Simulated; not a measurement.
Band-edge transport in semiconductors and insulators: CaO (Fm-3m) under several functionals (unnamed code without spin-orbit coupling). The PBE cell:

CaO is modelled in the cubic space group Fm-3m (No. 225), the rock salt structure, Pearson symbol cF8. Conventional cell: a = b = c = 4.831 Å, α = β = γ = 90.00°. Ca on 4a has 6 O at 2.415 Å (octahedral). O on 4b has 6 Ca at 2.415 Å (octahedral). (Neighbours: up to the widest gap in distance over summed covalent radii, below 1.35, at either atom; cation-cation and far metal-metal contacts left out.)
(The calculation used a cell of 2 atoms; values per cell refer to that cell.)

```csv
Functional,cell relaxed with,volume (Å³/atom),band gap,electron conductivity mass,hole conductivity mass,"Seebeck coefficient, n-type 1e19 cm⁻³"
PBE,PBE,14.09,3.66 eV,0.58 mₑ,1.44 mₑ,-337 μV/K
PBEsol,PBEsol,13.54,3.55 eV,0.56 mₑ,1.35 mₑ,-331 μV/K
```

For the band gap, PBE gives 3.66 eV and PBEsol 3.55 eV: PBE lies 3 % above.

Masses are for dilute carriers at 300 K, harmonic means over directions unless an axis is named. Seebeck coefficients are for the stated density at 300 K, with one relaxation time for all states and whether or not that doping can be reached. Spin-orbit coupling is left out.
